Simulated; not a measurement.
Results of PBEsol (plane waves, PAW) for ZrSiO4 (I4₁/amd, No. 141).

Run with plane-wave cutoff 520 eV, 8×8×8 k mesh, Fermi–Dirac smearing 0.01 eV, scalar-relativistic PAW data made under PBE.

Cell (relaxed at this level):

```
CELL_PARAMETERS angstrom
     -3.30834     3.30834     2.98874
      3.30834    -3.30834     2.98874
      3.30834     3.30834    -2.98874
ATOMIC_POSITIONS crystal
  Zr 0.00000 0.00000 0.00000
  Zr 0.75000 0.25000 0.50000
  Si 0.50000 0.50000 0.00000
  Si 0.25000 0.75000 0.50000
  O  0.13458 0.31897 0.81561
  O  0.06897 0.75336 0.68439
  O  0.50336 0.31897 0.18439
  O  0.06897 0.38458 0.31561
  O  0.61542 0.93103 0.68439
  O  0.68103 0.86542 0.18439
  O  0.24664 0.93103 0.31561
  O  0.68103 0.49664 0.81561
```

### Question
What does this level give for the band gap and smallest direct gap on the k points sampled?

### Answer

- band gap: 4.70 eV
- smallest direct gap on the k points sampled: 4.95 eV

Measured, for comparison: band gap 6 eV (temperature not stated, no zero-point or thermal correction, experimental value as cited; as tabulated in Pruneda and Artacho (2005), arXiv:cond-mat/0410737).

Spin–orbit coupling is not included.

Computed values are for the static lattice.

The program is a first-principles code.
